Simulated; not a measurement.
Start of a relaxation of (MgS)2/(ZnSe)6 zinc blende (001) superlattice on GaAs (MgS held in this type, which need not be the stable form):

```yaml
crystal:
  lattice:
    - [4.06417, 0.00000, 0.00000]
    - [0.00000, 4.06417, 0.00000]
    - [0.00000, 0.00000, 22.83124]
  atoms:
    - { symbol: Mg, position: [0.00000, 0.00000, 0.00000] }
    - { symbol: S, position: [0.50000, 0.00000, 0.06194] }
    - { symbol: Mg, position: [0.50000, 0.50000, 0.12388] }
    - { symbol: S, position: [0.00000, 0.50000, 0.18583] }
    - { symbol: Zn, position: [0.00000, 0.00000, 0.24814] }
    - { symbol: Se, position: [0.50000, 0.00000, 0.31083] }
    - { symbol: Zn, position: [0.50000, 0.50000, 0.37351] }
    - { symbol: Se, position: [0.00000, 0.50000, 0.43620] }
    - { symbol: Zn, position: [0.00000, 0.00000, 0.49888] }
    - { symbol: Se, position: [0.50000, 0.00000, 0.56157] }
    - { symbol: Zn, position: [0.50000, 0.50000, 0.62426] }
    - { symbol: Se, position: [0.00000, 0.50000, 0.68694] }
    - { symbol: Zn, position: [0.00000, 0.00000, 0.74963] }
    - { symbol: Se, position: [0.50000, 0.00000, 0.81231] }
    - { symbol: Zn, position: [0.50000, 0.50000, 0.87500] }
    - { symbol: Se, position: [0.00000, 0.50000, 0.93769] }
```

Calculation: PBE (plane waves to 420 eV, PAW). No spin–orbit coupling. Its k-point mesh 6×6×1, Fermi–Dirac width 0.01 eV.

Held fixed: cell quantities a, b, angles; free forces relaxed under 0.02 eV/Å.

### Question
What does it relax into, and how much energy is released?

### Answer
The energy falls by 0.100 eV, and the end has space group Pmm2, which the start had and the run cannot lower.

```yaml
crystal:
  lattice:
    - [4.06417, 0.00000, 0.00000]
    - [0.00000, 4.06417, 0.00000]
    - [0.00000, 0.00000, 22.78134]
  atoms:
    - { symbol: Mg, position: [0.00000, 0.00000, 0.00511] }
    - { symbol: S, position: [0.50000, 0.00000, 0.06705] }
    - { symbol: Mg, position: [0.50000, 0.50000, 0.12896] }
    - { symbol: S, position: [0.00000, 0.50000, 0.19039] }
    - { symbol: Zn, position: [0.00000, 0.00000, 0.24659] }
    - { symbol: Se, position: [0.50000, 0.00000, 0.30917] }
    - { symbol: Zn, position: [0.50000, 0.50000, 0.37179] }
    - { symbol: Se, position: [0.00000, 0.50000, 0.43443] }
    - { symbol: Zn, position: [0.00000, 0.00000, 0.49722] }
    - { symbol: Se, position: [0.50000, 0.00000, 0.55984] }
    - { symbol: Zn, position: [0.50000, 0.50000, 0.62263] }
    - { symbol: Se, position: [0.00000, 0.50000, 0.68525] }
    - { symbol: Zn, position: [0.00000, 0.00000, 0.74804] }
    - { symbol: Se, position: [0.50000, 0.00000, 0.81063] }
    - { symbol: Zn, position: [0.50000, 0.50000, 0.87346] }
    - { symbol: Se, position: [0.00000, 0.50000, 0.93603] }
```
